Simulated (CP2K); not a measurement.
```yaml
crystal:
  lattice:
    - [6.99404, 0.00000, 0.00000]
    - [4.63456, 5.23808, 0.00000]
    - [-5.79850, -2.65413, 2.87223]
  atoms:
    - { symbol: Sr, position: [0.64476, 0.65565, 0.00359] }
    - { symbol: Sr, position: [0.34794, 0.34540, 0.98530] }
    - { symbol: Ta, position: [0.98411, 0.01062, 0.00179] }
    - { symbol: N, position: [0.51628, 0.99099, 0.50586] }
    - { symbol: O, position: [0.83318, 0.83319, 0.98608] }
    - { symbol: O, position: [0.16594, 0.15166, 0.00011] }
    - { symbol: O, position: [0.00780, 0.51249, 0.51727] }
```

Method of the run: LDA (Pade form), GPW, DZVP-MOLOPT-SR-GTH basis, GTH-PADE potentials (GTH_POTENTIALS) (CP2K).

The set-up and first iterations of a CP2K log for Sr2TaNO3 (P1, 7 atoms in the cell):

```
 GLOBAL| Method name                                                        CP2K
 GLOBAL| Project name                                                   sr2tano3
 GLOBAL| Run type                                                   ENERGY_FORCE

 TOTAL NUMBERS AND MAXIMUM NUMBERS

  Total number of            - Atomic kinds:                                   4
                             - Atoms:                                          7
                             - Shell sets:                                     7
                             - Shells:                                        40
                             - Primitive Cartesian functions:                 38
                             - Cartesian basis functions:                    117
                             - Spherical basis functions:                    106

  Maximum angular momentum of- Orbital basis functions:                        3
                             - Local part of the GTH pseudopotential:          2
                             - Non-local part of the GTH pseudopotential:      4

 SCF PARAMETERS         Density guess:                                    ATOMIC
                        max_scf:                                             100
                        max_diis:                                              4
                        eps_scf:                                        1.00E-07
                        eps_diis:                                       1.00E-01
                        eps_eigval:                                     1.00E-05
                        level_shift [a.u.]:                             0.000000
                        added MOs                                        10    0
                        Mixing method:                            BROYDEN_MIXING
                                                charge density mixing in g-space
                        No outer SCF

 Extrapolation method: initial_guess

 Number of electrons:                                                         56
 Number of occupied orbitals:                                                 28
 Number of molecular orbitals:                                                38

 Number of orbital functions:                                                106
 Number of independent orbital functions:                                    106
 SCF WAVEFUNCTION OPTIMIZATION

  Step     Update method      Time    Convergence         Total energy    Change
     1 NoMix/Diag. 0.20E+00      -     1.89822979      -178.8998513794 -1.79E+02
     2 Broy./Diag. 0.20E+00      -     0.13406168      -172.5053816502  6.39E+00
     3 Broy./Diag. 0.20E+00      -     0.29024807      -175.9916032434 -3.49E+00
     4 Broy./Diag. 0.20E+00      -     0.04653083      -178.9379516795 -2.95E+00
     5 Broy./Diag. 0.20E+00      -     0.05917107      -177.9446408322  9.93E-01
     6 Broy./Diag. 0.20E+00      -     0.02105609      -178.2299341476 -2.85E-01
```

Q: Will this run converge, and how will it end?

A: The run converged in 29 iterations. Convergence of the loop says nothing yet on basis, mesh or lower states. It ends on: free energy E − TS -4851.5173 eV; top of the valence band (on the code's own zero) 7.68 eV; gap on the k-point mesh 1.52 eV; pressure -12.65 GPa; largest force (vector length) 1.204 eV/Å. The log goes on:

```
   [... 19 lines left out ...]
    26 Broy./Diag. 0.20E+00      -     0.00000020      -178.2899716612 -5.53E-06
    27 Broy./Diag. 0.20E+00      -     0.00000018      -178.2899708944  7.67E-07
    28 Broy./Diag. 0.20E+00      -     0.00000013      -178.2899711760 -2.82E-07
    29 Broy./Diag. 0.20E+00      -     0.00000004      -178.2899720098 -8.34E-07
  *** SCF run converged in    29 steps ***

  Overlap energy of the core charge distribution:               0.00000009401956
  Self energy of the core charge distribution:               -351.64289962945509
  Core Hamiltonian energy:                                     87.07191843071323
  Hartree energy:                                             114.69088741403229
  Exchange-correlation energy:                                -28.40987831915656

  Total energy:                                              -178.28997200984651

 ENERGY| Total FORCE_EVAL ( QS ) energy [hartree]           -178.289971088808329

 FORCES| Atomic forces [hartree/bohr]
 FORCES|   Atom     x               y               z               |f|
 FORCES|      1 -1.14319941E-02 -3.13823249E-03  3.76314649E-04   1.18608855E-02
 FORCES|      2 -2.99201836E-04  3.89608113E-03  5.33448982E-03   6.61254502E-03
 FORCES|      3  2.23760176E-02  5.68044123E-03 -3.91932300E-03   2.34161198E-02
   [... lines left out ...]
 FORCES| Total atomic force                                       4.71057772E-04

 STRESS| Analytical stress tensor [bar]
 STRESS|                        x                   y                   z
 STRESS|      x       -1.17450442005E+05   9.11399733274E+03  -2.00607090516E+03
 STRESS|      y        9.11399733274E+03  -1.27478692500E+05  -1.25073269637E+04
 STRESS|      z       -2.00607090516E+03  -1.25073269637E+04  -1.34713281627E+05
 STRESS| 1/3 Trace                                            -1.26547472044E+05
```

For comparison: a first run was changed to give this one (atoms moved at random), and from it to this one the free energy goes up by 10.0 meV/atom, the pressure goes from -13.85 to -12.65 GPa, the largest force goes from 0.957 to 1.204 eV/Å and the gap on the mesh goes from 0.837 to 1.522 eV.

The starting cell comes from a database of computed structures (which also holds hypothetical and non-ambient phases and stackings), without a prior relaxation at this level. For this run, on top of that: atoms moved at random. Spin-orbit coupling is off. Values carry the incompleteness of an atom-centred basis. With a pressure of about -13 GPa the cell is away from its equilibrium volume at this level. Forces in this geometry exceed 1 eV/Å.

The run was DFT LDA (Pade form), GPW, DZVP-MOLOPT-SR-GTH basis, GTH-PADE potentials (GTH_POTENTIALS). Main settings of its input:

| setting | value |
|---|---|
| CUTOFF | 500 Ry |
| REL_CUTOFF | 60 Ry |
| KPOINTS/SCHEME | MONKHORST-PACK 5 5 5 |
| XC_FUNCTIONAL | PADE |
| Sr/BASIS_SET | DZVP-MOLOPT-SR-GTH |
| Sr/POTENTIAL | GTH-PADE-q10 |
| Ta/BASIS_SET | DZVP-MOLOPT-SR-GTH |
| Ta/POTENTIAL | GTH-PADE-q13 |
| N/BASIS_SET | DZVP-MOLOPT-SR-GTH |
| N/POTENTIAL | GTH-PADE-q5 |
| O/BASIS_SET | DZVP-MOLOPT-SR-GTH |
| O/POTENTIAL | GTH-PADE-q6 |
